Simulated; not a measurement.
A computed series for MgF2: response to strain

Base system: MgF₂ (space group Pa-3, No. 205; a = 4.9537 Å; a cell from a computed database, its experimental status unchecked). Axes: x, y, z lie along the cube axes.

Strains are applied to the cell and any free atomic positions relax; under biaxial strain the out-of-plane vector relaxes too.

Level of theory: PBEsol, spin-orbit coupling left out.

Notes on the quantities. energy relative to the base: free energy F.

| variant | energy relative to the base | volume per atom | space group |
|---|---|---|---|
| base | 0 meV/atom | 10.13 Å³ | Pa-3 (No. 205) |
| biaxial strain +2.11 %, plane normal [001], relaxed out of plane | … | 10.40 Å³ | Pbca (No. 61) |
| biaxial strain +0.45 %, plane normal [111], relaxed out of plane | +0.2 meV/atom | 10.19 Å³ | R-3 (No. 148) |
| uniaxial strain ε_zz = −5.44 % | … | 9.58 Å³ | Pbca (No. 61) |
| uniaxial strain ε_zz = −0.92 % | … | 10.04 Å³ | Pbca (No. 61) |

Question: Fill in the withheld entries from the trend.

Answer: 
- biaxial strain +2.11 %, plane normal [001], relaxed out of plane, energy relative to the base: +5.5 meV/atom
- uniaxial strain ε_zz = −5.44 %, energy relative to the base: +19 meV/atom
- uniaxial strain ε_zz = −0.92 %, energy relative to the base: +0.5 meV/atom

Stability against distortions was not tested.
